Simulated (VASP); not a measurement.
## TlCl: shear stress against shear

TlCl (CsCl type, Pm-3m, 29.506 Å³/atom and stress up to 0.04 GPa in the relaxed cell, cube axes along x, y and z) under an engineering shear γ in the xy plane. PBE in VASP (plane waves, PAW), 480 eV, 8×8×8 Γ-centred mesh, Gaussian smearing 0.05 eV; ions are relaxed, or left where forces stay under 0.02 eV/Å, within the symmetry of each cell. Stress is positive for a compressed cell.

Here s stands for strain and y for shear stress.

```csv
strain (%),shear stress (GPa)
0.00,0.00
0.50,-0.03
1.00,-0.06
1.50,-0.08
3.00,?
```

Question: Fit y against s with a straight line, and predict the withheld value at s = 3.00.

Answer: Means: s 0.75000, y -0.042. About the means, the sum of products is -0.067500 and the sum of squares of s is 1.2500; the slope is their ratio. Least squares gives y = -0.002 - 0.0540·s. Residuals (row less fit): 0.002, -0.001, -0.004, 0.003; standard error 0.004 (degrees of freedom: 2). The slope gives the elastic constant C44 = 5.4 ± 0.3 GPa (± standard error of the fit, which holds the terms cut off). At the withheld row, y = -0.002 - 0.0540 × 3.0 = -0.164 GPa. The calculation gives -0.17 GPa, 0.006 GPa below the prediction (3.5 % of the range of y in the table). The row lies outside the fitted rows, so this is an extrapolation. The scatter of the fitted rows lies at the last printed digit.

The primitive cell can neither tilt nor turn polar against its symmetry, as such crystals can under strain. Spin-orbit coupling is left out, which can shift these values for the heavy elements here. Rows are the converged runs of the series near zero and its far end, less any whose ions stayed unrelaxed beside relaxed ones; series whose fitted rows scatter by over a few per cent of the range, as at a crossing or softening among them, aren't shown in this form. Most that stay on the fit to the last digits aren't either.
